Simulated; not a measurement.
Consider this model of amorphous Si28C16N28 on hcp Ru (0001). The first 48 atoms are the crystal; the cell repeats, so the film has two interfaces. The lateral cell is the crystal's; the film's thickness and make-up were set by hand, and it can trade atoms with the crystal's faces. No test for moments was run.

The film was packed at random, melted and quenched on the CHGNet potential while the crystal's atoms were held, annealed with the faces free, and all was then relaxed with DFT. N atoms were pushed apart under 1.9 Å during the dynamics, to hinder bonds among them. The hot cell started wider than the set density and was brought back towards it in steps. It is the lowest in DFT energy of 8 quenches. It is a model cell: composition and starting density were chosen by hand. No dispersion term was used.

```xyz
120
Lattice="8.1642 0.0000 0.0000 0.0000 9.4272 0.0000 0.0000 0.0000 21.5600" Properties=species:S:1:pos:R:3 pbc="T T T"
Ru     1.6026     0.4925     0.1388
Ru     0.1045     3.0000    21.5312
Ru     1.5294     5.3658     0.0422
Ru     0.1634     7.7061    21.5248
Ru     4.2827     0.5610     0.3299
Ru     3.0476     2.9461     0.1952
Ru     4.3563     5.3648     0.0840
Ru     2.9231     7.6925     0.3872
Ru     6.9321     0.6168     0.1146
Ru     5.6546     2.9890     0.4138
Ru     7.0354     5.3437     0.3726
Ru     5.6083     7.7793     0.3263
Ru     0.0882     1.3578     2.3955
Ru     1.5709     3.8195     2.4483
Ru     0.2549     6.1076     2.4371
Ru     1.5220     8.4062     2.4223
Ru     2.9790     1.3723     2.4406
Ru     4.2859     3.8000     2.4503
Ru     2.9068     6.0951     2.4842
Ru     4.2424     8.5168     2.4848
Ru     5.6439     1.3444     2.4037
Ru     7.0167     3.7840     2.4480
Ru     5.6323     6.1275     2.4388
Ru     7.0255     8.4777     2.4691
Ru     1.5447     0.6386     4.4346
Ru     0.1674     2.9190     4.5960
Ru     1.5857     5.3487     4.7585
Ru     0.1604     7.7022     4.5685
Ru     4.2827     0.7062     4.6107
Ru     2.9551     2.9595     4.5142
Ru     4.2938     5.3641     4.5578
Ru     2.9452     7.6912     4.6192
Ru     7.0075     0.6170     4.5681
Ru     5.6603     2.9525     4.5705
Ru     7.0015     5.4059     4.5074
Ru     5.6143     7.7229     4.5397
Ru     0.0027     2.7633     8.3629
Ru     2.0433     4.3894     7.7036
Ru     0.1049     6.2280     6.7766
Ru     1.4466     8.6574     6.5246
Ru     2.0250     1.7470     6.7742
Ru     4.3268     3.6898     6.6556
Ru     2.8027     6.6537     7.1346
Ru     4.3045     8.6983     6.7822
Ru     6.1204     1.6062     6.9459
Ru     6.8924     3.9654     6.5758
Ru     5.5485     6.2510     6.7525
Ru     6.9705     8.5100     6.7981
Si     5.9258     4.9017    19.8199
Si     4.3754     6.9958    19.9219
Si     4.0810     2.2689    19.6718
Si     6.7450     7.7770    19.7429
Si     5.2424     2.6361    12.5174
Si     8.0606     2.7123    11.6737
Si     3.5935     0.1900    12.5396
Si     1.3842     6.7540    19.6990
Si     1.0215     7.0660     8.7574
Si     2.8745     2.2057    10.6066
Si     4.0157     0.3586    17.0334
Si     3.9969     1.4173     7.8838
Si     1.7646     2.1308    15.8460
Si     2.9799     4.4698    20.0108
Si     5.6932     8.3448     8.8741
Si     6.4364     0.5233    11.7192
Si     2.2950     7.7606    13.2880
Si     0.7143     5.9791    11.7063
Si     1.1362     9.1182    11.1219
Si     0.6395     5.0116    16.8357
Si     2.4730     9.3692    19.6123
Si     5.3136     7.2892    11.8744
Si     3.4902     3.5680    16.9046
Si     7.2035     5.0846     8.8039
Si     5.8464     2.7990     9.3895
Si     4.3321     5.1334     8.6018
Si     0.2249     0.3954     8.2209
Si     0.1031     4.5848    19.8155
C      1.0281     0.8770    13.5636
C      0.6050     5.5388     9.9299
C      6.4658     9.0272    18.3276
C      3.5761     3.1739    12.0435
C      7.2452     4.0950    12.8333
C      6.8123     2.1506    20.4029
C      6.0102     4.5681    16.3152
C      4.4647     7.0317     8.3768
C      0.1366     0.8608    12.2817
C      1.5733     3.5661     5.8712
C      1.4951     2.1941     1.1621
C      1.1510     4.1794     9.4944
C      1.0492     1.0225    17.2221
C      2.8832     4.2669    12.2890
C      7.3593     5.4687    12.5792
C      1.2922     6.3171    15.6155
N      5.1011     0.9207    12.8180
N      6.4005     2.2102    11.0422
N      1.2122     3.0119    10.3602
N      6.2333     3.5253    13.4871
N      4.7966     4.4841    16.2548
N      2.2031     0.0422    13.6658
N      5.8309     2.7974    19.7149
N      3.7185     0.8270    18.7955
N      3.5290     3.6553    18.6016
N      3.4599     1.9426    16.2666
N      5.9456     0.2665    17.5026
N      1.8356     6.8953    14.7591
N      3.9027     7.8809    12.7039
N      2.8498     7.6470    19.2356
N      5.8750     8.5879    10.7293
N      7.2277     4.6521    16.3489
N      4.1710     2.1245     9.4866
N      6.3001     6.3112    12.7148
N      0.8444     1.7899    14.4516
N      0.6514     8.6470     9.5556
N      1.7956     3.8140    16.3608
N      5.7366     6.4621    18.8916
N      5.6589     4.5809     9.6455
N      1.1620     0.2802    18.1205
N      2.6739     0.5528    11.1007
N      1.1474     7.6162    12.0398
N      2.1337     5.2012    12.4361
N      0.7963     5.6036    18.4309
```

Level of theory: PBE, scalar-relativistic without spin-orbit coupling (plane waves to 420 eV, PAW). Sampling: a 3×3×1 Γ-centred mesh; Fermi-Dirac width 0.1 eV; no spin polarisation. On the 2D mesh stress components reach 1.7 GPa and force components 0.09 eV/Å. The crystal spans z = 21.5 to 8.4 Å across the cell's face (c = 21.6 Å).

The crystal's two faces differ, so a field can run across the layers.

The simulated quench (nominally 390 K/ps over its main leg) is rapid and tends to freeze in more defects than a deposited or slowly cooled glass has. One small periodic cell is one sample of the glass; other quenches scatter about these values.

log10 of the states by slice (weights in the atoms' Voronoi cells, binned by the atoms' height, so slices without atoms are blank; states per eV and 1 Å slice, plus 0.01; Gaussian width 0.15 eV), x = z in Å, y = E - EF in eV:

```
|7480847676566533566575|
|8480848676566533466576|
|8480848676557544566576|
|9390948776557644576576|
|9490948776556654566577|
|9490948776557654566476|
|9490949775446536566576|
|9490948775445538565576|
|9490948765435427455466|
|9490948765434404344466|
|9390948765446612234466|
|9390948775546612344466|
|9390949776545512464567|
|9490949776556612475567|
|9490949776556611354567|
|9490949776557611345577|
|9490949777557521435677|
|9490949777567531446677|
|9490949777567652646677|
|9490949777567672756777|
|9490949877667663756777|
|9490949877667753756777|
|9490959777667753856677|
|9490949777667753756677|
|9490949777667753756677|
|9490949777667653656677|
|9490959777667753656677|
|9490959777678753666676|
|9490958777677743667676|
|9490958777667743677676|
|9490958777667634677676|
|8490958777667634677676|
|8490958677678644777676|
|7480867677678744777675|
```
Scale: ten equal steps from -2.000 (start of '0') to 1.311 (end of '9'), in the order '0123456789'; x runs from 0.490 to 21.1, y from -6.00 (bottom) to 2.25 (top).

The crystal has no gap. Summed from the Fermi level, the states in the middle of the film pass 0.03 per atom as follows. Filled states set in 0.4 eV below the Fermi level and empty ones 0.3 eV above. These are onsets in a thin model, which defect states and tails from the crystal can set; they aren't measured barriers. The first filled states in the film are gap states: its filled states pass 0.2 per atom only at -1.9 eV. Semilocal gaps of insulators fall short by up to several eV, and these onsets with them.
